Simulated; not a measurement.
## LiH: strain tensor (xx, yy, zz, yz, xz, xy) = (+0.40, +0.56, −0.01, +0.59, +0.70, +1.82) %

The reference is LiH in the rock salt structure (space group Fm-3m, No. 225; a = 4.007 Å). Axes: x, y, z lie along the cube axes.

Perturbation: strain tensor (xx, yy, zz, yz, xz, xy) = (+0.40, +0.56, −0.01, +0.59, +0.70, +1.82) %; the atoms relax in the strained cell.

Computed with PBE, without spin-orbit coupling. k-mesh 14×14×14 (Γ-centred); smearing 0.05 eV (Fermi–Dirac).

| quantity | base | changed | shift |
|---|---|---|---|
| volume per atom | 8.04 Å³ | 8.12 Å³ | +0.073 Å³ |
| energy relative to the base (free energy F) | 0 meV/atom | +2.1 meV/atom | +2.1 meV/atom |
| pressure (mean of the normal stresses, compression positive) | 0.00 GPa | -0.32 GPa | -0.32 GPa |
| band gap | 2.98 eV | 2.94 eV | -0.04 eV |
| gap character | – | indirect, V → U | – |
| smallest direct gap | 2.98 eV | 2.97 eV | -0.01 eV |
| electron mass | 0.12 mₑ along k, 1.0 mₑ across (at X) | 0.12 mₑ along k, 1.0 mₑ across (at X) | – |
| valley order (the lowest conduction-band minima on the path, energy above the VBM, named in the base's zone) | X along ⟨100⟩ 2.98 eV | X along [010] 2.94 eV; X along [100] 2.96 eV; X along [001] 3.01 eV | – |
| stress (xx, yy, zz, yz, xz, xy; compression positive) | – | (-0.35, -0.46, -0.16, -0.61, -0.71, -1.75) GPa | – |

Effective masses come from finite differences of ±0.01 Å⁻¹. Along k means along the line from Γ to the band edge. No phonon test of stability was made. Labels are those of the standard path for the cell's own space group.
